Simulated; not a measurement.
Surface energy of the (321) surface of fcc Au in its 1x1 cell, outermost plane spacing 0.56 Å in the ideal cut, worked from total energies, which count from the potentials' own zero.

Computed with PBE (plane waves to 420 eV, PAW).

Set-up: 19 atoms, 10.0 Å thick at the start (thin: gaps and levels are the slab's own); mesh 8x6x1; 0.1 eV smearing; dipole correction on; all atoms relaxed; held to the start's symmetry, so lower structures may exist; no spin, no spin-orbit, no U.

```tsv
quantity	value
slab, Au19	-249833.7092 eV
bulk cell, Au, on the slab's in-plane mesh	-13149.3281 eV
area of one face	32.332 Å²
```

Problem. What surface energy follows, as the mean over the slab's two faces?

Solution. the slab holds N = 19 bulk cells, so E(slab) − N·E(bulk) = 3.525 eV. Divided by 2A = 64.66 Å² this is 54.5 meV/Å², and with 1 eV/Å² = 16.02 J/m², γ = 0.87 J/m².
